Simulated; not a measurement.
Worked example: self-consistent single point of a (101) slab of AlP (cut from a parent of space group no. 216; 16 atoms in the cell) in the unnamed code.

Method: PBEsol, PAW files made with PBE (plane waves; the unnamed code).

```xyz
16
Lattice="5.4730 0.0000 0.0000 0.0000 7.7399 0.0000 0.0000 0.0000 17.8050" Properties=species:S:1:pos:R:3 pbc="T T T"
Al     0.0243     4.8517     7.9988
Al     2.7798     2.8643     6.0202
Al    -0.1067     0.9233     7.8645
Al     2.7566     6.7627     5.9948
Al    -0.0254     0.9854    11.6341
Al     2.7760     6.7618     9.8586
Al    -0.1123     4.7547    11.8043
Al     2.6113     2.8698     9.8393
P      1.4742     1.1014     6.0656
P      4.0634     2.9010     7.9755
P      1.3389     4.7881     5.9451
P      4.0723     6.8206     8.0238
P      1.5352     4.8604     9.8772
P      4.1697     6.6463    11.9146
P      1.3831     1.0109     9.8177
P      4.0975     3.0174    11.8059
```

Reference input (self-consistent single point, DFT, PBE, plane waves, PAW files): kpoints.mp_grid.grid = 5 4 1; hamiltonian.xc = pbe; hamiltonian.pseudopotentials = {kind: paw} (the program's default PAW files); scf.occupations.method = methfessel_paxton; scf.occupations.width = 0.2 eV. This run's input differs from it in these lines:

Unnamed-code input:
```diff
@@ -27,3 +27,3 @@
 hamiltonian:
-  xc: pbe
+  xc: pbesol
   pseudopotentials:
```

Output, abridged:

```
SCF iter   1: F=—  HF=-10122.971042 eV  |F-HF|=—  |Δ(HF+E_count)|=         —  Δρ=3.38e-2  dr2=1.87e1  ethr=3.10e-3  ⟨swp⟩=10.5  Hψ=3423  notcnv=0
all-band conjugate gradients solve this SCF's bands
preconditioner: auto → Resta (q_TF=auto, 1.809 Å⁻¹)
SCF iter   2: F=—  HF=-10117.723749 eV  |F-HF|=—  |Δ(HF+E_count)|=    5.25e0  S|Δr|=    0.00e0  Δρ=1.40e-2  dr2=1.82e0  ethr=3.10e-3  ⟨swp⟩=4.0  Hψ=1108  notcnv=0  defer=127
   [... lines left out ...]
SCF 1 converged in 11 iterations: F = -10117.239220 eV  dr2 = 4.23e-8
Stability not checked (fill_not_monotonic)
Free energy (F): -10117.239220 eV
Internal energy: -10117.239982 eV  (E = F + TS)
E sigma→0 (E₀):  -10117.239411 eV
Entropy (-TS):   0.000762 eV (0.048 meV/atom)
Fermi energy:    -0.104160 eV
--- Forces (eV/Å), atoms counted from 1 ---
  atom   1  Al     0.31751647    -0.07294006    -0.11287786
  atom   2  Al    -0.61485061     1.50150053     1.33136345
  atom   3  Al     1.06847980     1.02623451     0.10425657
  atom   4  Al    -1.57687822     0.00519014     1.53112631
   [... lines left out ...]
  atom  16  P     -0.72064080    -2.55774958     0.45157060
--- Stress (GPa, compression-positive) ---
       -0.876342       1.064164      -0.262809
        1.064166       0.061062       0.060219
       -0.262809       0.060219      -0.803770
  P = ⅓ Tr σ = -0.5397 GPa (-5.397 kbar)
  The stress holds the Pulay correction. Without it, at fixed plane waves, as pw.x and ABINIT print it: P = -0.5450 GPa
```

The run converged in 11 iterations. Against the reference run the largest force goes from 2.771 to 2.695 eV/Å and the gap on the mesh goes from 0.958 to 0.941 eV.

The starting cell comes from a database of computed structures (which also holds hypothetical and non-ambient phases and stackings), without a prior relaxation at this level. The slab is cut from that crystal, and its faces are unrelaxed. Its atoms were displaced at random. Spin polarisation is off, though cut faces can carry moments; a gap of a slab can lie between surface states. Forces in this geometry exceed 1 eV/Å.

Cost on one core of a shared machine: roughly 50 s.
